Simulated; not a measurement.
Band offsets of MgSe less InP at a (10-10) junction, both in the wurtzite type (InP and MgSe held in this type, which need not be the stable form) on the lattice of MgSe, plain interfaces, from a 4/4 superlattice relaxed at PBE. Every level ran on that geometry; hybrids on coarser meshes.

Methods: PBE (plane waves to 420 eV, PAW); HSE06 (plane waves to 420 eV, PAW). Geometries and values that name no level are of the first. No spin–orbit coupling; PBE gaps are too small against experiment. Its k-point mesh 6×4×1, Fermi–Dirac width 0.01 eV. HSE06 ran on meshes of its own (5×3×3, 4×3×1); its edges and gaps are taken over the mesh and over extra points off it, mostly where PBE has its edges.

```csv
level,valence offset (eV),conduction offset (eV),alignment
PBE,-1.20,–,–
"HSE06 edges, PBE line-up",?,?,?
HSE06,?,?,–
```

Question: Some entries are withheld; supply them.

Answer: 
- HSE06 edges, PBE line-up, valence offset (eV): -1.44
- HSE06 edges, PBE line-up, conduction offset (eV): +0.86
- HSE06 edges, PBE line-up, alignment: type I
- HSE06, valence offset (eV): -1.42
- HSE06, conduction offset (eV): +0.88

Against the last row, PBE's valence offset differs by +0.22 eV (PBE less that row).
